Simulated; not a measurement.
```yaml
crystal:
  lattice:
    - [3.53943, 0.00000, 0.00000]
    - [-1.76971, 3.06524, 0.00000]
    - [0.00000, 0.00000, 41.09985]
  atoms:
    - { symbol: Pb, position: [0.00000, 0.00000, 0.99957] }
    - { symbol: Pb, position: [0.33333, 0.66667, 0.07135] }
    - { symbol: Pb, position: [0.00000, 0.00000, 0.14286] }
    - { symbol: Pb, position: [0.33333, 0.66667, 0.21437] }
    - { symbol: Pb, position: [0.00000, 0.00000, 0.28614] }
    - { symbol: Pb, position: [0.33333, 0.66667, 0.35772] }
    - { symbol: Pb, position: [0.66667, 0.33333, 0.42800] }
    - { symbol: Pb, position: [0.00000, 0.00000, 0.49957] }
    - { symbol: Pb, position: [0.66667, 0.33333, 0.57135] }
    - { symbol: Pb, position: [0.00000, 0.00000, 0.64286] }
    - { symbol: Pb, position: [0.66667, 0.33333, 0.71437] }
    - { symbol: Pb, position: [0.00000, 0.00000, 0.78614] }
    - { symbol: Pb, position: [0.66667, 0.33333, 0.85772] }
    - { symbol: Pb, position: [0.33333, 0.66667, 0.92800] }
```

These are PBE (plane waves to 420 eV, PAW) values and carry that method's errors. No spin–orbit coupling; with elements this heavy it can move edges by tenths of an eV. Its k-point mesh 27×27×3, Fermi–Dirac width 0.1 eV.

This stack holds a planar fault. Which, and at what energy?

2 × I2 fault in 2H of Pb (in a parent form that need not be the stable one), layers hhhhhcchhhhhcc; about -45 mJ/m² each.
